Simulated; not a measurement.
The reference is BP in the zinc blende structure (space group F-43m, No. 216).

```yaml
crystal:
  lattice:
    - [0.00000, 2.27414, 2.27414]
    - [2.27414, 0.00000, 2.27414]
    - [2.27414, 2.27414, 0.00000]
  atoms:
    - { symbol: P, position: [0.75000, 0.75000, 0.75000] }
    - { symbol: B, position: [0.00000, 0.00000, 0.00000] }
```

Cartesian axes are those of the cell as printed.

The values are results of PBE (plane waves to 420 eV, PAW, without spin-orbit coupling), earlier PAW set, not measurements.

It is then changed as follows: the cell is compressed by 1.46 % along y with no lateral relaxation; the atoms relax in the strained cell.

Problem. Predict the stress tensor and what it implies for the stiffness.

Solution. Stress of the strained cell less that of the base (GPa, compression positive):
```
   1.15    0.00    0.00
   0.00    5.04    0.00
   0.00    0.00    1.15
```

Then −Δσ_ii/ε with ε = -0.0146 gives secant stiffness values (nonlinear terms included at this strain): C22 ≈ 345 GPa, C12 ≈ 79 GPa and C23 ≈ 79 GPa.

Stability against distortions was not tested.

The program is an electronic-structure code.
